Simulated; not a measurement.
**A short convergence ladder for Pt (P6_3/mmc, 2 atoms in the cell)**

```xyz
2
Lattice="2.7524 0.0000 0.0000 -1.3762 2.3836 0.0000 0.0000 0.0000 4.7778" Properties=species:S:1:pos:R:3 pbc="T T T"
Pt     1.3762     0.7945     3.5833
Pt     0.0000     1.5891     1.1944
```

Base method: LDA (PW92), default PAW files made with PBE (plane waves).

Base settings: basis.ecutwfc = 30.9 Ry; kpoints.mp_grid.grid = 14 14 7; hamiltonian.xc = lda; hamiltonian.pseudopotentials = {kind: paw} (the program's default PAW files); scf.occupations.method = fermi_dirac; scf.occupations.width = 0.0073 Ry.

Core times come from one kind of shared machine, to one figure; runs under 30 s give none.

**Zone-centre phonons against the cutoff**

In this ladder: phonons.method = dfpt.

The mesh stays at the base's, so the ladder's end is converged at best in this setting alone.

Frequencies are those of the unrelaxed cell, without the LO-TO term of polar crystals.

Only quantities that move along the ladder and can be compared are tabulated.

```csv
basis.ecutwfc,highest zone-centre frequency (cm⁻¹),core time / last (rough)
15.4 Ry,95.8,–
18.4 Ry,187.8,–
21.7 Ry,156.8,–
26.1 Ry,155.7,–
30.9 Ry,156.0,0.6
37.1 Ry,156.0,0.8
46.3 Ry,156.0,1
```

Coarsest basis.ecutwfc that holds the highest zone-centre frequency within 10 cm⁻¹ of the last step, with all finer ones: 21.7 Ry; the step before is off by 32 cm⁻¹.

On the base run: this hexagonal cell is not platinum's stable phase, which is fcc. It comes from a database of computed structures, without a prior relaxation at this level. Its lattice was rescaled by up to half a per cent. Spin polarisation is off. In the base run, with a pressure of about -14 GPa the cell is away from its equilibrium volume at this level.

Keys are those of the program.
